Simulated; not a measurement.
Starting geometry of a relaxation of a model of amorphous Hf30O62 on silicon (001), as an ab initio quench left it, thermal displacements included (the thermostat lags, so the frame can be far hotter than the set 300 K). It is a model cell: composition and starting density were chosen by hand.

```
Hf15O31Si32
1.0
   10.94000     0.00000     0.00000
    0.00000    10.94000     0.00000
    0.00000     0.00000    22.26667
Si Hf O
64 30 62
Direct
  0.03435   0.96598   0.02519
  0.18792   0.29387   0.00160
  0.01676   0.46844   0.01895
  0.19300   0.80677   0.00978
  0.47373   0.03319   0.00802
  0.77038   0.23238   0.01415
  0.49493   0.49012   0.00290
  0.74948   0.75317   0.00825
  0.14047   0.12998   0.07319
  0.36736   0.37972   0.07369
  0.11988   0.61654   0.07278
  0.36677   0.87240   0.07381
  0.62617   0.13105   0.07835
  0.87586   0.36674   0.07620
  0.61504   0.62162   0.06196
  0.87180   0.86812   0.07498
  0.00000   0.25000   0.13630
  0.25000   0.00000   0.13630
  0.00000   0.75000   0.13630
  0.25000   0.50000   0.13630
  0.50000   0.25000   0.13630
  0.75000   0.00000   0.13630
  0.50000   0.75000   0.13630
  0.75000   0.50000   0.13630
  0.12495   0.37495   0.19769
  0.37495   0.12495   0.19769
  0.12495   0.87495   0.19769
  0.37495   0.62495   0.19769
  0.62495   0.37495   0.19769
  0.87495   0.12495   0.19769
  0.62495   0.87495   0.19769
  0.87495   0.62495   0.19769
  0.00000   0.00000   0.25913
  0.25000   0.25000   0.25913
  0.00000   0.50000   0.25913
  0.25000   0.75000   0.25913
  0.50000   0.00000   0.25913
  0.75000   0.25000   0.25913
  0.50000   0.50000   0.25913
  0.75000   0.75000   0.25913
  0.12495   0.12495   0.32057
  0.37495   0.37495   0.32057
  0.12495   0.62495   0.32057
  0.37495   0.87495   0.32057
  0.62495   0.12495   0.32057
  0.87495   0.37495   0.32057
  0.62495   0.62495   0.32057
  0.87495   0.87495   0.32057
  0.00874   0.25170   0.36755
  0.26015   0.01157   0.38006
  0.00278   0.75565   0.38172
  0.24660   0.49334   0.38013
  0.49724   0.26607   0.39103
  0.76594   0.01136   0.38202
  0.50262   0.73726   0.38555
  0.74730   0.50366   0.38781
  0.11395   0.35460   0.44300
  0.35036   0.16169   0.44212
  0.09306   0.93220   0.43432
  0.35837   0.61825   0.44311
  0.62895   0.38037   0.46704
  0.93048   0.08792   0.43200
  0.63511   0.85528   0.43874
  0.84647   0.64780   0.43831
  0.49136   0.26067   0.65024
  0.14501   0.94756   0.82291
  0.37443   0.39267   0.80192
  0.06557   0.40039   0.71582
  0.81546   0.60366   0.58563
  0.44731   0.78975   0.67862
  0.28762   0.18485   0.89879
  0.76024   0.97610   0.65156
  0.26349   0.56212   0.65152
  0.04736   0.77494   0.67208
  0.75700   0.47756   0.94768
  0.15262   0.63359   0.79433
  0.03407   0.36063   0.55387
  0.22369   0.81100   0.53924
  0.62778   0.87182   0.90960
  0.29105   0.09748   0.71458
  0.56783   0.98895   0.75899
  0.49583   0.00123   0.56743
  0.78066   0.25775   0.57804
  0.97681   0.11537   0.72700
  0.51424   0.50191   0.57603
  0.00623   0.73195   0.95131
  0.33337   0.68193   0.91132
  0.07814   0.42747   0.90896
  0.62145   0.18223   0.88818
  0.61977   0.62034   0.80147
  0.85556   0.89871   0.81216
  0.97652   0.00872   0.54536
  0.95067   0.08823   0.91635
  0.84588   0.40985   0.81265
  0.12237   0.22009   0.71303
  0.04416   0.47068   0.80724
  0.89605   0.49462   0.89162
  0.24624   0.47540   0.73658
  0.73970   0.27634   0.49446
  0.58144   0.12593   0.70573
  0.23402   0.34683   0.85959
  0.39234   0.94712   0.72470
  0.73006   0.77668   0.84743
  0.88231   0.74069   0.63544
  0.02712   0.77279   0.76707
  0.22280   0.79601   0.84417
  0.98187   0.19277   0.56932
  0.90383   0.32311   0.73615
  0.40890   0.64244   0.62066
  0.57149   0.74542   0.74150
  0.71999   0.29741   0.95301
  0.77838   0.01155   0.88069
  0.57255   0.91622   0.50006
  0.73845   0.26966   0.83649
  0.58411   0.02398   0.95579
  0.89513   0.61680   0.50882
  0.97178   0.05289   0.81241
  0.13501   0.05717   0.89772
  0.80811   0.97099   0.56315
  0.12508   0.40671   0.63152
  0.26071   0.73776   0.46079
  0.93898   0.94645   0.67409
  0.61530   0.14026   0.59803
  0.51684   0.48325   0.76829
  0.63990   0.51832   0.88539
  0.41668   0.57125   0.50592
  0.06461   0.59577   0.69301
  0.38591   0.41503   0.61699
  0.73647   0.74245   0.45913
  0.13179   0.99255   0.73021
  0.88438   0.42133   0.58303
  0.84509   0.14696   0.65929
  0.98455   0.86235   0.87970
  0.38225   0.26438   0.73288
  0.12653   0.61990   0.89760
  0.37161   0.12560   0.62861
  0.97621   0.27325   0.89546
  0.40131   0.10519   0.50892
  0.47038   0.25647   0.86866
  0.63088   0.37422   0.62180
  0.37360   0.56853   0.97307
  0.48320   0.77039   0.90512
  0.26516   0.71502   0.71065
  0.37695   0.87726   0.59109
  0.38791   0.12808   0.97488
  0.27113   0.08323   0.80945
  0.76122   0.95197   0.74147
  0.77550   0.56218   0.77484
  0.59249   0.87679   0.64928
  0.54968   0.03158   0.84278
  0.64087   0.62011   0.59076
  0.86745   0.12742   0.99779
  0.32767   0.58065   0.83862
  0.15905   0.68231   0.59358
  0.09769   0.90636   0.59010
  0.23479   0.26995   0.46543
```

All values below come from PBE, scalar-relativistic without spin-orbit coupling (plane waves to 420 eV, PAW). Sampling: the zone centre alone; Fermi-Dirac width 0.05 eV; no spin polarisation. The cell may change along c alone.

Cut-offs for bonds: Si-Si 2.60 Å, Si-Hf 2.89 Å, Si-O 2.12 Å, Hf-Hf 3.34 Å, Hf-O 2.86 Å, O-O 1.58 Å. Two cations that share two anions don't count as bonded, nor two that share one unless they lie closer than Si-Si 2.38 Å, Si-Hf 2.81 Å, Hf-Hf 3.25 Å.

Task: What does the relaxation do?

Result: The energy falls by 92 meV/atom in 19 steps, and the largest force component goes from 3.31 to 0.019 eV/Å. Self-consistency was reached. The volume changes by -1.6 %, to 2622.5 Å³ (the energy change holds a step of up to some meV/atom where a fresh plane-wave basis is taken at the new cell). Stress components of up to 1.7 GPa stay. Mean coordination at one set of cut-offs (metal atoms count anions alone where O, N, F or Cl are present; crystal and film together): Si 3.81 to 3.95, Hf 5.43 to 5.53, O 2.87 to 2.92. A later run seeded with moments lost them.

Task: How do the atoms move (Å, apart from the cell's own change and a common shift)?

Result: 
| atom | dx | dy | dz |
|---|---|---|---|
| O116 | 0.47 | -0.51 | -0.20 |
| O129 | 0.37 | -0.14 | 0.42 |
| Hf77 | -0.21 | 0.51 | -0.12 |
| Hf75 | -0.46 | 0.24 | 0.11 |
| O148 | -0.07 | -0.52 | -0.07 |
| O107 | -0.17 | 0.43 | -0.22 |
| O131 | -0.37 | 0.28 | 0.15 |
| O97 | -0.35 | -0.32 | 0.12 |
| Hf69 | -0.07 | 0.26 | -0.39 |
| O108 | 0.24 | -0.34 | 0.21 |
| Hf94 | -0.14 | -0.43 | 0.10 |
| O145 | 0.30 | -0.03 | -0.33 |
| O125 | -0.16 | 0.40 | -0.04 |
| O114 | -0.39 | -0.18 | -0.05 |
| Si63 | 0.26 | -0.17 | 0.29 |
| O111 | -0.41 | 0.03 | 0.11 |
| O122 | -0.21 | -0.04 | 0.36 |
| O113 | 0.24 | -0.19 | 0.27 |
| O152 | -0.11 | 0.17 | -0.35 |
| O137 | -0.08 | -0.15 | -0.36 |
| Hf92 | 0.01 | 0.38 | 0.07 |
| O112 | 0.21 | -0.32 | -0.04 |
| O147 | -0.32 | -0.17 | 0.10 |
| O120 | -0.06 | 0.26 | -0.25 |
| Hf72 | -0.23 | 0.28 | 0.07 |
| O110 | -0.28 | 0.19 | 0.14 |
| O135 | -0.31 | 0.00 | -0.18 |
| Hf89 | -0.33 | -0.04 | 0.11 |
| O149 | -0.16 | 0.30 | -0.10 |
| O115 | 0.29 | -0.14 | 0.13 |
| Hf88 | -0.19 | -0.11 | -0.26 |
| O121 | 0.11 | -0.05 | 0.31 |
| Hf91 | 0.14 | -0.21 | -0.22 |
| Si8 | 0.24 | -0.19 | -0.13 |
| O126 | -0.09 | -0.30 | -0.10 |
| O139 | -0.26 | 0.18 | -0.08 |
| Si64 | 0.29 | -0.14 | -0.05 |
| Si57 | 0.32 | 0.02 | 0.01 |
| Si54 | -0.09 | -0.28 | 0.09 |
| O95 | 0.10 | 0.05 | -0.28 |
| Si3 | 0.30 | 0.01 | 0.00 |
| Hf79 | 0.28 | -0.07 | -0.06 |
| O138 | 0.02 | -0.25 | -0.16 |
| O155 | -0.13 | 0.19 | 0.18 |
| Si12 | 0.10 | 0.21 | -0.17 |
| O103 | 0.09 | -0.12 | -0.25 |
| Hf65 | 0.09 | -0.08 | 0.25 |
| O119 | 0.18 | 0.07 | 0.19 |
| Si49 | 0.00 | -0.07 | 0.27 |
| O142 | 0.08 | 0.18 | -0.19 |
| Hf83 | -0.20 | 0.12 | 0.12 |
| Hf81 | -0.15 | -0.21 | 0.05 |
| Si2 | 0.10 | 0.05 | 0.24 |
| O128 | 0.03 | -0.08 | 0.25 |
| Hf78 | -0.13 | 0.16 | 0.15 |
| O156 | 0.13 | -0.21 | 0.02 |
| Si5 | 0.23 | 0.08 | 0.05 |
| O106 | 0.16 | 0.02 | -0.17 |
| O141 | 0.12 | 0.20 | -0.05 |
| O100 | 0.14 | -0.06 | 0.18 |
| O104 | 0.09 | -0.18 | -0.12 |
| Si11 | 0.09 | 0.20 | 0.06 |
| Hf87 | 0.02 | 0.18 | -0.13 |
| Si45 | 0.01 | -0.01 | 0.22 |
| O144 | -0.21 | 0.03 | 0.03 |
| Hf74 | -0.12 | 0.16 | -0.08 |
| O154 | -0.02 | 0.12 | 0.17 |
| O150 | 0.11 | -0.14 | 0.09 |
| Hf84 | 0.07 | 0.00 | -0.19 |
| O127 | 0.05 | 0.01 | 0.19 |
| Si9 | -0.19 | 0.00 | 0.00 |
| Si15 | 0.10 | 0.06 | 0.15 |
| Hf70 | -0.17 | -0.02 | -0.07 |
| Si23 | 0.00 | 0.11 | -0.15 |
| O101 | -0.17 | -0.08 | 0.01 |
| Hf86 | 0.11 | 0.06 | -0.13 |
| O132 | -0.05 | 0.16 | -0.04 |
| Hf93 | -0.02 | -0.11 | -0.13 |
| O98 | -0.06 | -0.16 | 0.01 |
| Si14 | 0.05 | 0.15 | -0.07 |
| Si1 | 0.02 | -0.07 | -0.16 |
| Si4 | 0.14 | -0.04 | 0.09 |
| O143 | 0.09 | -0.11 | 0.09 |
| Hf90 | 0.11 | -0.07 | -0.10 |
| O133 | 0.17 | 0.00 | 0.00 |
| O136 | 0.12 | 0.00 | 0.11 |
| O117 | -0.01 | -0.06 | -0.15 |
| Si44 | 0.07 | -0.02 | 0.14 |
| O153 | -0.13 | -0.09 | -0.02 |
| Si59 | -0.09 | -0.06 | 0.10 |
| Hf76 | 0.07 | 0.06 | -0.12 |
| O146 | 0.12 | 0.05 | 0.06 |
| Si41 | 0.06 | 0.04 | -0.13 |
| O105 | -0.01 | 0.14 | 0.03 |
| Si18 | 0.07 | 0.12 | -0.03 |
| O123 | 0.10 | -0.09 | -0.04 |
| Hf80 | -0.07 | 0.12 | 0.03 |
| Si7 | -0.07 | 0.09 | 0.07 |
| Si56 | 0.01 | -0.13 | -0.02 |
| Si21 | -0.06 | 0.12 | 0.03 |
| Si62 | -0.04 | -0.12 | 0.00 |
| O134 | 0.07 | -0.03 | 0.10 |
| Si53 | 0.12 | -0.03 | 0.00 |
| Si37 | 0.04 | 0.02 | 0.12 |
| O130 | 0.08 | -0.02 | -0.09 |
| Si50 | -0.11 | -0.04 | 0.01 |
| O140 | -0.08 | -0.08 | -0.05 |
| Si28 | 0.08 | 0.08 | -0.04 |
| Si55 | 0.06 | 0.04 | 0.09 |
| Si34 | 0.07 | 0.08 | -0.04 |
| Si20 | 0.05 | 0.10 | -0.01 |
| O96 | -0.07 | 0.03 | -0.07 |
| Si60 | 0.01 | 0.10 | 0.03 |
| Hf73 | -0.07 | -0.08 | 0.00 |
| Si42 | 0.09 | 0.04 | 0.02 |
| Si58 | 0.01 | -0.09 | -0.03 |
| Si26 | 0.08 | 0.03 | 0.05 |
| Si48 | -0.01 | -0.04 | -0.08 |
| Hf85 | -0.05 | -0.02 | -0.08 |
| Hf67 | -0.01 | 0.09 | 0.00 |
| Si6 | -0.07 | 0.05 | 0.04 |
| O124 | -0.06 | 0.07 | -0.01 |
| Si38 | -0.04 | -0.05 | 0.07 |
| O118 | 0.06 | 0.05 | 0.05 |
| O102 | -0.08 | 0.00 | -0.03 |
| Si47 | 0.03 | -0.04 | 0.07 |
| Si13 | -0.03 | 0.07 | 0.05 |
| Si19 | -0.03 | -0.05 | 0.06 |
| Si36 | 0.07 | 0.04 | 0.02 |
| Si27 | 0.06 | 0.03 | -0.05 |
| Si46 | 0.00 | -0.06 | 0.06 |
| Hf66 | 0.05 | 0.05 | -0.05 |
| O151 | -0.01 | 0.02 | -0.08 |
| Si39 | 0.04 | 0.06 | 0.00 |
| Si40 | -0.04 | -0.06 | -0.02 |
| Si25 | 0.01 | 0.05 | -0.05 |
| Si17 | -0.06 | -0.03 | 0.02 |
| Si24 | -0.02 | 0.02 | -0.06 |
| Hf71 | -0.07 | 0.00 | 0.01 |
| Si61 | 0.05 | 0.00 | -0.05 |
| Si32 | -0.03 | -0.06 | 0.02 |
| Si16 | 0.06 | -0.03 | -0.02 |
| Si51 | 0.04 | 0.04 | -0.02 |
| O109 | 0.04 | -0.04 | 0.03 |
| Hf68 | -0.02 | 0.05 | 0.02 |
| Si30 | -0.05 | -0.03 | 0.02 |
| Si35 | -0.03 | -0.03 | 0.03 |
| Si52 | 0.01 | 0.05 | 0.00 |
| Si22 | -0.02 | -0.03 | -0.03 |
| Si33 | 0.02 | -0.01 | -0.05 |
| O99 | -0.02 | 0.04 | 0.01 |
| Si29 | 0.01 | 0.04 | 0.02 |
| Si10 | -0.02 | 0.00 | -0.04 |
| Si31 | -0.03 | 0.02 | 0.00 |
| Hf82 | -0.03 | 0.02 | 0.01 |
| Si43 | 0.01 | 0.01 | -0.03 |
